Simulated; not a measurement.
Cell and atoms of molten Si$_{45}$C$_{27}$N$_{24}$: The frame is taken from the liquid, at a set temperature of 3300 K (mean kinetic temperature of the stretch 3352 K), run with the CHGNet potential and a short-range wall. N atoms were pushed apart under 1.9 Å during the dynamics, to hinder bonds among them. The volume is set by the preparation, not predicted. It is a model cell: composition and starting density were chosen by hand, and all elements were melted together. Levels lie close to the Fermi energy in this frame, and no moments were tried. The stretch lasted under a few ps.

```xyz
96
Lattice="10.8294 0.0000 0.0000 0.0000 10.8294 0.0000 0.0000 0.0000 10.8294" Properties=species:S:1:pos:R:3 pbc="T T T"
Si    10.7750     9.6364     3.7921
Si     4.4622     0.2032     6.6307
Si     5.3238     5.0513     7.8486
Si     8.9293     0.1705    10.0895
Si     8.1629     3.7010     0.5922
Si     7.2869     3.4460     4.6790
Si     8.8773     8.4788     7.9201
Si     7.0415     6.1908     7.0496
Si     2.0155     9.9913     4.6173
Si     5.1049     3.0768     2.8270
Si     1.5859     9.5759     6.7642
Si     8.5052     6.0806     4.1696
Si     0.2449     2.2614     8.6637
Si     2.3283     2.3414     7.7841
Si     6.3590     3.1262    10.3176
Si     0.2177    10.6979     1.5821
Si     8.3147     9.5929     5.9491
Si     9.4284     3.1572     4.0261
Si     9.3409     3.9048     6.6149
Si     7.2853     6.2374    10.6786
Si     8.6673     5.8351     8.7017
Si     5.6595     5.6226     2.3602
Si     7.9111     8.0106     1.7860
Si     2.2092     4.6622     9.7637
Si     1.0114     1.4975     3.2930
Si     9.7863     7.2868    10.5937
Si     4.9584     9.7808     4.5638
Si     4.7335     7.1934     5.9361
Si     3.4701     0.2654     2.0284
Si     3.9875     2.1114     4.4985
Si     1.2057     7.1698     2.4369
Si     5.2722     7.3552     9.4618
Si     0.4637     6.3039     7.5804
Si     5.7328     9.5362     0.1823
Si     3.8921     7.7747     2.9824
Si     0.3117     8.4605     0.7915
Si     7.0133     1.0973     5.9214
Si     0.0036     9.5518     8.9492
Si     1.4116     4.1636     3.9272
Si     0.9989     6.1749     5.2359
Si     0.1090     5.2692     0.5907
Si    10.6557     3.0972     0.8238
Si     1.3785     0.4140     9.5948
Si     4.4249    10.6763     9.2356
Si     3.8365     5.8679     0.6067
C      6.1501     9.4835     7.5129
C      8.6208     8.6152    10.6330
C      0.1059     0.5427     4.8161
C      0.5793     4.8375     8.2045
C      8.1788     9.0888     4.0295
C      4.0441     4.2943     9.9480
C      9.8526     1.1560     5.3734
C      9.1845     8.1524     4.3836
C      5.0974     9.6634     2.6168
C      3.6704     9.8807     0.3291
C      2.5055     3.6140     5.2446
C      2.2797     5.8119     6.4857
C      6.7645     0.1628    10.4525
C      2.4482     2.6663     2.8143
C      7.2532     8.4012     7.6500
C      6.7050    10.4370     6.7306
C      5.8267     1.2528     0.0161
C      9.9828     4.5735     8.1541
C      5.1856     3.9586     9.2122
C      3.4821     2.0235     2.3059
C      2.6461     2.5257     5.9154
C      6.0607     4.3821     3.6936
C      4.8184     9.1888     8.2952
C      7.6335     1.1287     2.2300
C      9.8857     2.4605     5.8498
C      3.4040     5.3115     6.9784
C     10.7894    10.5747    10.7202
N     10.7297     6.7847     1.2502
N      6.4113     4.5046     0.6422
N      4.1248     8.3285     4.7415
N      7.8382     4.4115     6.1055
N     10.4555     9.2152     2.2266
N      3.1337     1.6073     9.0743
N      1.2267     8.4533     8.3413
N      1.4640     3.8174     8.3381
N      6.1164     9.2084     1.8995
N      3.6199     0.0408     4.4153
N     10.5563     2.4438     2.6164
N      9.6676     4.4014     1.4456
N      1.3175     3.9165     0.2061
N      1.2140     5.8235     3.4845
N      5.7156     7.3858     0.1657
N      8.7704     1.0381     2.7743
N      7.6185     6.4009     2.0969
N      3.1735     9.8037     9.9909
N      1.2597     8.5966     5.1111
N      9.9852     5.3740     5.1684
N      1.7050     0.1854     2.4156
N      9.5575     6.9571     7.5186
N      9.5691    10.5869     8.5896
N      2.2524     6.3392    10.6621
```

Calculation: PBE, scalar-relativistic without spin-orbit coupling (plane waves to 420 eV, PAW). Sampling: the zone centre alone; Fermi-Dirac width 0.1 eV; no spin polarisation. One k-point is coarse where levels lie close to the Fermi energy, as here: forces can move by some tenths of an eV/Å on a denser mesh.

### Question
What static pressure (without the ions' kinetic part) does the frame have on this sampling and cutoff?

### Answer
2.54 GPa

### Question
Which atoms bear the largest forces, and how large is the r.m.s. force component?

### Answer
Si33 (10.36 eV/Å along [-0.06, 0.97, -0.23]), C60 (6.89 eV/Å along [-0.98, -0.11, -0.14]), Si32 (6.73 eV/Å along [-0.27, 0.03, -0.96]), N88 (6.39 eV/Å along [-0.93, -0.14, -0.33]), C46 (6.02 eV/Å along [0.23, -0.82, 0.52]), Si42 (5.51 eV/Å along [0.01, -0.98, 0.20]), C49 (5.50 eV/Å along [-0.34, -0.82, 0.46]), C69 (5.24 eV/Å along [0.89, 0.10, 0.45]). The r.m.s. component is 1.97 eV/Å.
